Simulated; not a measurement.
We consider B2CO (model structure, P-4m2, No. 115, 4 atoms in the cell), described by dielectric-dependent PBEsol hybrid (PAW).

Run with plane-wave cutoff 460 eV, 10×10×8 k mesh (along the axes of the cell as run), Fermi–Dirac smearing 0.01 eV, exact-exchange fraction 0.196 as found, scalar-relativistic PAW data made under PBE.

Cell (relaxed with PBEsol):

```yaml
crystal:
  lattice:
    - [2.64471, 0.00000, 0.00000]
    - [0.00000, 2.64471, 0.00000]
    - [0.00000, 0.00000, 3.65112]
  atoms:
    - { symbol: B, position: [0.00000, 0.50000, 0.22937] }
    - { symbol: B, position: [0.50000, 0.00000, 0.77063] }
    - { symbol: C, position: [0.00000, 0.00000, 0.00000] }
    - { symbol: O, position: [0.50000, 0.50000, 0.50000] }
```

Q: What does this level give for the band gap and smallest direct gap on the k points sampled?

A: 
- band gap = 3.13 eV (on the SCF k mesh) (indirect)
- smallest direct gap on the k points sampled = 3.91 eV

Note: the relaxation could raise the start's symmetry but not lower it, so the cell can be a saddle point; cell and atoms aren't relaxed at this level (largest force component 0.09 eV/Å, pressure -4.6 GPa).

Computed values are for the static lattice.

It cost about 100 core-seconds (a rough figure) of CPU time.

A model structure was made by putting elements into a prototype or built by hand; it is no filed structure, need not be a known phase, and can be a saddle point held by its symmetry.
